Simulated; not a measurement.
Generalised stacking-fault line: MgO (rock salt), {100} plane, cut in the gap of 2.13 Å between MgO and MgO layers, slip along 1/2<110>

All values below come from PBE (plane waves to 420 eV, PAW).

One fault in a tilted periodic cell of 8 layers (17.014 Å high, held); atoms relax along the normal alone, which with the held height raises the peaks somewhat. Slip vector 3.008 Å long. k-points: Γ-centred 9×9×2 mesh; occupations: Fermi-Dirac, 0.050 eV; spin polarisation not allowed. Scalar-relativistic, no spin-orbit coupling.

```
fraction of slip  γ (mJ/m²)
----------------  ---------
0.000                     0
0.083                   189
0.167                   693
0.250                  1322
0.333                  1840
0.417                  2149
0.500                  2250
0.583                  2149
0.667                  1840
0.750                  1322
0.833                   693
0.917                   188
```

```yaml
highest_fault_energy_on_the_line: 2250 mJ/m² at 0.50 of the slip
inner minima (faults that can rest on this line): none on the points computed
steepest rise (ideal shear stress of rigid slip, from neighbouring points): 25 GPa
pressure_of_the_held_cell_at_the_peak: 3.16 GPa
```
